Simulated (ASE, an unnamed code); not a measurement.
One thermal frame of composition Li2ClF, cell Li24Cl12F12, held well above this temperature first, at a temperature that wasn't checked against the liquidus, so perhaps supercooled [in the CHGNet run: it was liquid; mean temperature 846 K (target 840 K); density 1.45 g/cm³, volume -2 % from the start cell's], 840 K, computed in the unnamed code (plane waves, PAW) at several levels on the same positions and k-sampling (Γ only); no spin polarisation or spin-orbit coupling.

Warnings of the HSE06 run: stress exchange threshold loose, stress scf threshold loose. Warnings of the PBE0 run: stress exchange threshold loose, stress scf threshold loose. 

The frame comes from MD with CHGNet (ASE). The base level is PBE (cutoff 420 eV), whose static pressure on this k-sampling is 0.0 GPa. On the run's last frame a denser k-mesh moved the forces by 0.005 eV/Å rms, the static pressure by -0.02 GPa and the free energy by -1 meV/atom, which is about how far such values are converged. That check is the base level's; hybrids converge more slowly with the size of the cell. Differences between levels on one k-sampling err less than the absolute values. Cutoffs of the other levels: 500 eV for r2SCAN, the files' default (420 eV for most) otherwise. Volume per atom 19.60 Å³.

| level | static pressure less the base's (GPa) | rms force change from the base (eV/Å) | gap at the supercell's Γ (eV) | cost |
|---|---|---|---|---|
| PBE | 0 | 0 | 3.55 | (base) |
| r2SCAN | -0.7 | 0.04 | 4.07 | roughly 40 core-seconds |
| HSE06 | -0.6 | 0.05 | 4.76 | roughly 120 core-seconds |
| PBEsol | -0.8 | 0.04 | 3.54 | very roughly 7 core-seconds |
| LDA | -2.4 | 0.10 | 3.30 | roughly 7 core-seconds |
| PBE0 | -0.6 | 0.05 | 5.51 | roughly 110 core-seconds |

The unnamed code is an electronic-structure program.
